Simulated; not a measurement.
## (Al,Ga)N: Al$_{5}$Ga$_{3}$N$_{8}$

A 128-atom cell of (Al,Ga)N started in the wurtzite structure, site fractions Al 0.625, Ga 0.375, short-range order 0.00 in the first shell of the mixed sites (0 is random, a negative value favours unlike neighbours), space group P1 at the end.

The mixing enthalpy is taken against the end members in the wurtzite type, relaxed in the same cell and mesh.

Method: PBE (plane waves to 420 eV, PAW). Spin–orbit coupling is left out; PBE gaps are too small against experiment. Its k-point mesh 2×2×2, Fermi–Dirac width 0.01 eV.

- volume per atom: 11.06 Å³
- Al–N bonds: 1.909 Å on average, from 1.893 to 1.929 (160)
- Ga–N bonds: 1.964 Å on average, from 1.943 to 1.983 (96)
- mixing enthalpy per site of the mixed sublattice: 10 meV
- departure of the mean lattice parameter from Vegard's line: under 0.15 %, inside the noise of the relaxations
- PBE gap over the mesh and listed points off it: 3.06 eV
- gap bowing from this cell (PBE): 0.4 eV

```yaml
crystal:
  lattice:
    - [12.64397, -0.00059, -0.00011]
    - [-6.32250, 10.95149, -0.00031]
    - [-0.00009, -0.00034, 10.22129]
  atoms:
    - { symbol: Al, position: [0.08413, 0.16614, 0.99764] }
    - { symbol: Al, position: [0.08335, 0.16600, 0.49994] }
    - { symbol: Al, position: [0.08274, 0.41562, 0.99671] }
    - { symbol: Al, position: [0.08267, 0.41605, 0.50131] }
    - { symbol: Ga, position: [0.08223, 0.66671, 0.99847] }
    - { symbol: Ga, position: [0.08246, 0.66648, 0.50037] }
    - { symbol: Al, position: [0.08417, 0.91805, 0.99759] }
    - { symbol: Al, position: [0.08426, 0.91799, 0.50013] }
    - { symbol: Al, position: [0.33179, 0.16691, 0.99974] }
    - { symbol: Ga, position: [0.33291, 0.16706, 0.49823] }
    - { symbol: Al, position: [0.33199, 0.41385, 0.99774] }
    - { symbol: Ga, position: [0.33303, 0.41568, 0.50075] }
    - { symbol: Ga, position: [0.33261, 0.66667, 0.99767] }
    - { symbol: Al, position: [0.33358, 0.66682, 0.50185] }
    - { symbol: Al, position: [0.33260, 0.91703, 0.99904] }
    - { symbol: Ga, position: [0.33348, 0.91699, 0.49986] }
    - { symbol: Ga, position: [0.58321, 0.16842, 0.00080] }
    - { symbol: Al, position: [0.58379, 0.16845, 0.49797] }
    - { symbol: Al, position: [0.58329, 0.41586, 0.99758] }
    - { symbol: Al, position: [0.58346, 0.41573, 0.50011] }
    - { symbol: Ga, position: [0.58457, 0.66608, 0.99899] }
    - { symbol: Al, position: [0.58338, 0.66644, 0.50055] }
    - { symbol: Al, position: [0.58263, 0.91649, 0.99853] }
    - { symbol: Al, position: [0.58244, 0.91598, 0.50094] }
    - { symbol: Ga, position: [0.83551, 0.16778, 0.99956] }
    - { symbol: Ga, position: [0.83514, 0.16834, 0.49960] }
    - { symbol: Al, position: [0.83288, 0.41688, 0.99862] }
    - { symbol: Al, position: [0.83264, 0.41614, 0.49894] }
    - { symbol: Al, position: [0.83342, 0.66627, 0.99651] }
    - { symbol: Ga, position: [0.83308, 0.66563, 0.50175] }
    - { symbol: Al, position: [0.83533, 0.91747, 0.99792] }
    - { symbol: Ga, position: [0.83468, 0.91769, 0.50087] }
    - { symbol: Al, position: [0.16677, 0.08311, 0.24740] }
    - { symbol: Al, position: [0.16560, 0.08325, 0.74950] }
    - { symbol: Ga, position: [0.16489, 0.33107, 0.24827] }
    - { symbol: Al, position: [0.16484, 0.33165, 0.74973] }
    - { symbol: Ga, position: [0.16432, 0.58207, 0.25101] }
    - { symbol: Al, position: [0.16544, 0.58257, 0.74790] }
    - { symbol: Al, position: [0.16655, 0.83491, 0.24780] }
    - { symbol: Al, position: [0.16545, 0.83333, 0.75008] }
    - { symbol: Al, position: [0.41529, 0.08404, 0.24759] }
    - { symbol: Ga, position: [0.41595, 0.08397, 0.75078] }
    - { symbol: Al, position: [0.41714, 0.33184, 0.24654] }
    - { symbol: Al, position: [0.41721, 0.33305, 0.75111] }
    - { symbol: Ga, position: [0.41582, 0.58147, 0.25115] }
    - { symbol: Ga, position: [0.41591, 0.58237, 0.74883] }
    - { symbol: Ga, position: [0.41584, 0.83451, 0.25011] }
    - { symbol: Al, position: [0.41527, 0.83297, 0.74977] }
    - { symbol: Ga, position: [0.66718, 0.08459, 0.25106] }
    - { symbol: Ga, position: [0.66708, 0.08442, 0.74872] }
    - { symbol: Al, position: [0.66733, 0.33439, 0.24988] }
    - { symbol: Al, position: [0.66784, 0.33534, 0.74774] }
    - { symbol: Ga, position: [0.66713, 0.58068, 0.24979] }
    - { symbol: Al, position: [0.66702, 0.58164, 0.74925] }
    - { symbol: Ga, position: [0.66819, 0.83496, 0.25020] }
    - { symbol: Ga, position: [0.66756, 0.83362, 0.75010] }
    - { symbol: Al, position: [0.91874, 0.08420, 0.24791] }
    - { symbol: Al, position: [0.91942, 0.08463, 0.75033] }
    - { symbol: Al, position: [0.91641, 0.33483, 0.24900] }
    - { symbol: Al, position: [0.91766, 0.33546, 0.74892] }
    - { symbol: Al, position: [0.91553, 0.58172, 0.24762] }
    - { symbol: Al, position: [0.91590, 0.58213, 0.75018] }
    - { symbol: Ga, position: [0.91891, 0.83387, 0.24713] }
    - { symbol: Al, position: [0.91854, 0.83351, 0.75108] }
    - { symbol: N, position: [0.08181, 0.16179, 0.18482] }
    - { symbol: N, position: [0.08358, 0.16637, 0.68819] }
    - { symbol: N, position: [0.07880, 0.41432, 0.18383] }
    - { symbol: N, position: [0.08338, 0.41633, 0.68910] }
    - { symbol: N, position: [0.08097, 0.66913, 0.19206] }
    - { symbol: N, position: [0.08205, 0.66667, 0.69435] }
    - { symbol: N, position: [0.08851, 0.91971, 0.18456] }
    - { symbol: N, position: [0.08400, 0.91721, 0.68876] }
    - { symbol: N, position: [0.33223, 0.16653, 0.18822] }
    - { symbol: N, position: [0.33048, 0.16872, 0.69134] }
    - { symbol: N, position: [0.33439, 0.41313, 0.18528] }
    - { symbol: N, position: [0.33032, 0.41095, 0.69330] }
    - { symbol: N, position: [0.33213, 0.66608, 0.18889] }
    - { symbol: N, position: [0.33070, 0.66841, 0.68887] }
    - { symbol: N, position: [0.33098, 0.91907, 0.18683] }
    - { symbol: N, position: [0.33040, 0.91315, 0.69232] }
    - { symbol: N, position: [0.58154, 0.16964, 0.19335] }
    - { symbol: N, position: [0.58492, 0.17179, 0.68525] }
    - { symbol: N, position: [0.58150, 0.41145, 0.18519] }
    - { symbol: N, position: [0.58258, 0.41597, 0.68850] }
    - { symbol: N, position: [0.58427, 0.66630, 0.19014] }
    - { symbol: N, position: [0.58601, 0.66420, 0.68709] }
    - { symbol: N, position: [0.58312, 0.91749, 0.18435] }
    - { symbol: N, position: [0.57888, 0.91445, 0.68687] }
    - { symbol: N, position: [0.83824, 0.16968, 0.19307] }
    - { symbol: N, position: [0.83909, 0.16957, 0.69288] }
    - { symbol: N, position: [0.83244, 0.41590, 0.18738] }
    - { symbol: N, position: [0.83373, 0.41716, 0.68721] }
    - { symbol: N, position: [0.83533, 0.66431, 0.18398] }
    - { symbol: N, position: [0.83412, 0.66676, 0.69522] }
    - { symbol: N, position: [0.83641, 0.92112, 0.18509] }
    - { symbol: N, position: [0.83908, 0.91952, 0.69347] }
    - { symbol: N, position: [0.16253, 0.08161, 0.43598] }
    - { symbol: N, position: [0.16681, 0.08375, 0.93746] }
    - { symbol: N, position: [0.16212, 0.33080, 0.44188] }
    - { symbol: N, position: [0.16560, 0.33202, 0.93836] }
    - { symbol: N, position: [0.16888, 0.58104, 0.44405] }
    - { symbol: N, position: [0.16387, 0.57911, 0.93456] }
    - { symbol: N, position: [0.16461, 0.83566, 0.43529] }
    - { symbol: N, position: [0.16830, 0.83746, 0.93698] }
    - { symbol: N, position: [0.42042, 0.08543, 0.43499] }
    - { symbol: N, position: [0.41246, 0.08244, 0.94331] }
    - { symbol: N, position: [0.42113, 0.33579, 0.43381] }
    - { symbol: N, position: [0.41691, 0.33249, 0.93901] }
    - { symbol: N, position: [0.41809, 0.58672, 0.44426] }
    - { symbol: N, position: [0.41478, 0.57865, 0.94032] }
    - { symbol: N, position: [0.41801, 0.83090, 0.44229] }
    - { symbol: N, position: [0.41822, 0.83773, 0.93699] }
    - { symbol: N, position: [0.66312, 0.08136, 0.44413] }
    - { symbol: N, position: [0.66519, 0.08075, 0.94093] }
    - { symbol: N, position: [0.66742, 0.33432, 0.43854] }
    - { symbol: N, position: [0.66893, 0.33727, 0.93530] }
    - { symbol: N, position: [0.66267, 0.58081, 0.44279] }
    - { symbol: N, position: [0.66850, 0.58049, 0.93643] }
    - { symbol: N, position: [0.66371, 0.83203, 0.44345] }
    - { symbol: N, position: [0.66912, 0.83751, 0.94234] }
    - { symbol: N, position: [0.92102, 0.08566, 0.43482] }
    - { symbol: N, position: [0.92006, 0.08199, 0.93691] }
    - { symbol: N, position: [0.91912, 0.33877, 0.43693] }
    - { symbol: N, position: [0.91810, 0.33784, 0.93619] }
    - { symbol: N, position: [0.91378, 0.57859, 0.43492] }
    - { symbol: N, position: [0.91227, 0.58073, 0.93695] }
    - { symbol: N, position: [0.92060, 0.83437, 0.44004] }
    - { symbol: N, position: [0.91750, 0.83319, 0.93927] }
```
